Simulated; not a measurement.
Consider a (001) superlattice of 6 double layers of CdTe and 6 of HgSe (both in the zinc blende type), in-plane lattice that of CdTe; the last plane of HgSe is replaced by that of CdTe, so both interfaces are alike; the cell holds Cd6Te7Hg6Se5. Offsets are the edge of HgSe less that of CdTe.

Values marked by level come from PBE (plane waves to 420 eV, PAW); HSE06 (plane waves to 420 eV, PAW); HSE06 with spin-orbit coupling (plane waves to 420 eV, PAW). Geometries and values that name no level are of the first. Values not marked SOC have no spin–orbit coupling. Its k-point mesh 7×7×1, Fermi–Dirac width 0.01 eV. HSE06 ran on meshes of its own (4×4×1, 4×4×3); its edges and gaps are taken over the mesh and over extra points off it, mostly where PBE has its edges.

Q: Predict its period, gap and band alignment.

A: The period is 37.53 Å. The in-plane lattice vector comes out as 4.680 Å and the strain of bulk HgSe held on this lattice, in plane and along the normal comes out as +5.72 %, then -8.61 %. The PBE gap of the superlattice over the mesh and listed points off it is 0.11 eV and the HSE06 gap of the superlattice over the mesh and listed points off it is 0.31 eV. The HSE06+SOC gap of the superlattice over the mesh and listed points off it is 0.18 eV and the valence offset with the HSE06 line-up comes out as +0.32 eV. The conduction offset with the HSE06 line-up comes out as -1.04 eV.
